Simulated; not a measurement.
**SnC (model structure, from the zincblende type, F-43m, No. 216)**

These are HSE06 form with 50 % exact exchange (PAW) values and carry that method's errors.

Settings: plane-wave cutoff 460 eV, 8×8×8 k mesh, Fermi–Dirac smearing 0.01 eV, scalar-relativistic PAW data made under PBE.

Cell (relaxed with PBEsol):

```cif
data_CSn
_chemical_formula_sum 'C1 Sn1'
_space_group_name_H-M_alt 'P 1'
_space_group_IT_number 1
_cell_length_a 3.55958
_cell_length_b 3.55958
_cell_length_c 3.55958
_cell_angle_alpha 60.000
_cell_angle_beta 60.000
_cell_angle_gamma 60.000
loop_
_space_group_symop_operation_xyz
  'x, y, z'
loop_
_atom_site_label
_atom_site_type_symbol
_atom_site_fract_x
_atom_site_fract_y
_atom_site_fract_z
_atom_site_occupancy
C1 C 0.75000 0.75000 0.75000 1
Sn1 Sn 0.00000 0.00000 0.00000 1
```

```yaml
band_gap: 2.54 eV (on the SCF k mesh)
```

Note: the cell keeps the symmetry of its start, so it can be a saddle point; cell and atoms aren't relaxed at this level (pressure -4.7 GPa).

Spin–orbit coupling is not included.

The computed numbers hold no vibrational or temperature effects.

The result took around 120 core-seconds (rough).

A model structure was made by putting elements into a prototype or built by hand; it is no filed structure, need not be a known phase, and can be a saddle point held by its symmetry.

The program is a code for electronic structure.
